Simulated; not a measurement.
Take YN in the rock salt structure (space group Fm-3m, No. 225; a = 4.906 Å) as the base. Axes: x, y, z lie along the cube axes.

Structures relaxed with PBE/PAW, no spin-orbit coupling, earlier PAW set.

Base:

Simulated powder pattern, Cu Kα1, λ = 1.54056 Å (kinematic, ideal powder, no thermal factors, no anomalous dispersion; the 10 strongest lines at most, above 2 %, up to 2θ = 90°):

```tsv
2θ (°)	I/Imax (%)	hkl
31.56	100	(111)
36.60	93	(200)
52.73	61	(220)
62.76	45	(311)
65.90	20	(222)
77.81	9.3	(400)
86.37	20	(331)
89.20	27	(420)
```

After one change:

Simulated powder pattern, Cu Kα1, λ = 1.54056 Å (kinematic, ideal powder, no thermal factors, no anomalous dispersion; the 10 strongest lines at most, above 2 %, up to 2θ = 90°):

| 2θ (°) | I/Imax (%) |
|---|---|
| 31.02 | 84 |
| 32.13 | 77 |
| 36.60 | 50 |
| 36.64 | 100 |
| 51.30 | 18 |
| 52.76 | 66 |
| 61.84 | 25 |
| 63.81 | 23 |
| 64.66 | 17 |
| 67.22 | 15 |

Task: Which change produced these results?
(A) isotropic strain +0.73 %
(B) tensor shear ε_xy = −2.58 %
(C) uniaxial stress, 5 GPa compression along x
(D) uniaxial strain ε_zz = −1.10 %

Result: B, tensor shear ε_xy = −2.58 %. Its volume per atom is 14.75 Å³ against 14.76 Å³, and its space group is Immm (No. 71).

Beyond what the load breaks, stability against distortions was not tested.
